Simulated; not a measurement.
## HfCl4 on Si(100)-2x1:H with two OH

Model: Si(100) 2x1 dimer surface, one row of 4 dimers, 5 layers, bottom layer H-capped and fixed, every top atom capped by H; cell 7.7 x 15.3 Å; two neighbouring H replaced by OH; about 5 Å thick over the host's atoms, 24 atoms held; the lower dihydride is canted and the layers over it are shifted sideways by a few tenths of an Å, alike in all states. Method: PBE-D3(BJ) (plane waves to 420 eV, PAW). k mesh 2 x 1 x 1. The slab states were run without spin polarisation. No spin-orbit coupling. Slab thickness, cell and mesh are as stated and are not converged limits. Each barrier is the saddle point's height over the relaxed start (climbing-image NEB, finished by a saddle search where needed); no vibrational corrections are included. The saddle order is not shown. The ends were relaxed from one prepared geometry each.

```
step                                                                                                                                                                                                                              adsorption (eV)  barrier (eV)  reaction energy (eV)  product desorption (eV)                                                                                                                                                                                                                                                                                                                                                                          outcome
--------------------------------------------------------------------------------------------------------------------------------------------------------------------------------------------------------------------------------  ---------------  ------------  --------------------  -----------------------  -------------------------------------------------------------------------------------------------------------------------------------------------------------------------------------------------------------------------------------------------------------------------------------------------------------------------------------------------------------------------------
HfCl4, bound to one O-H group, takes the H of a neighbouring group, which it binds too                                                                                                                                                          -             -                  0.56                        -                                                             the path holds the step and a further gradual relaxation: its top lies 0.73 eV over the relaxed start, the energy is near +0.15 eV before the rise and +0.56 eV after the fall, and the fully relaxed end lies at +0.56 eV (the top comes from a saddle search, the energies along the path from an unfinished band)
the surface fragment of HfCl4 exchanges a second ligand with a neighbouring O-H group, starting from the surface left by an earlier step (HfCl4 exchanges a ligand with a surface O-H group and HCl forms), after HCl has left                  -          0.76                  0.31                     0.30                                                                                                                                                                                                                                                                                                                                                                   single barrier
H2O attacks the fragment of HfCl4 (twice exchanged) and HCl forms, starting from the surface left by an earlier step (the surface fragment of HfCl4 exchanges a second ligand with a neighbouring O-H group), after HCl has left            -0.59             -                  0.69                     0.29  the path is no single step: it dips on the way, to -0.02 eV against the start (images of the band, not relaxed states; only the highest image climbs, so other tops are lower bounds), and its highest point lies 0.79 eV over the start, 0.81 eV over the lowest state before it and 0.10 eV over the lowest state after it; reaction energy between the relaxed ends +0.69 eV
```

Sign convention: final minus initial. Adsorption energies are against the free molecule and the surface state that the step starts from.

Tried once and not found as planned:
- HfCl4 exchanges a ligand with a surface O-H group and HCl forms: the exchange took place and HCl formed, but Hf also bound the oxygen of the neighbouring O-H group (formed: H(63)-Cl(a1), O(64)-Hf(a0); broken: O(62)-H(63), Hf(a0)-Cl(a1)).
- H2O attacks the fragment of HfCl4 (once exchanged) and HCl forms: the run ended elsewhere (formed: none; broken: Hf(a0)-Cl(a3)).
